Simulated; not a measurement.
This concerns the reaction energy. Reaction: 3 YSi2 (P6/mmm) → Y3Si5 (P-62m) + Si (diamond). The sign is products less reactants.

Y3Si5 (P-62m), 8 atoms in the cell; this is a model cell, made by taking one Si atom out of a √3×√3 supercell of the YSi2 below and relaxing it, and not matched here to a measured structure, k-point mesh 8×6×6 on the run's own vectors.
```xyz
8
Lattice="0.0000 0.0000 4.1852 6.5908 0.0000 0.0000 -3.2954 5.7078 0.0000" Properties=species:S:1:pos:R:3 pbc="T T T"
Y      2.1354     3.6986     0.0000
Si     4.8067     0.0000     2.0926
Y      2.3200     0.0000     0.0000
Si     0.8920     1.5450     2.0926
Si     3.2954     1.9026     2.0926
Y      5.4308     2.0092     0.0000
Si     4.1874     4.1627     2.0926
Si     0.0000     3.8052     2.0926
```

Si (diamond, Fd-3m), 2 atoms in the cell, k-point mesh 10×10×10 on the run's own vectors. Conventional cell: a = 5.4697 Å, b = 5.4697 Å, c = 5.4697 Å, α = 90.00°, β = 90.00°, γ = 90.00°.

YSi2 (P6/mmm), 3 atoms in the cell, k-point mesh 8×12×12 on the run's own vectors.
```
YSi2
1.0
    0.00000     0.00000     3.96257
    4.09999     0.00000     0.00000
   -2.05000     3.55070     0.00000
Y Si
1 2
Direct
  0.00000   0.00000   0.00000
  0.50000   0.33333   0.66667
  0.50000   0.66667   0.33333
```

All numbers come from an electronic-structure code, plane waves with PAW, its PAW set soft_1, cutoff 420 eV. The structures are at rest with PBE. Neutral cells; Fermi-Dirac smearing of at most 0.05 eV in the solids, energies taken to zero width. A dispersion term (D3(BJ), or D4 for r2SCAN) was computed beside these levels and is taken off wherever the name lacks it. Static lattices, no vibrational contributions. No structure search was made; lower ones may exist.

Question: What value does PBE give?

Answer: -0.71 eV, for 3 YSi2 (P6/mmm) → Y3Si5 (P-62m) + Si (diamond).
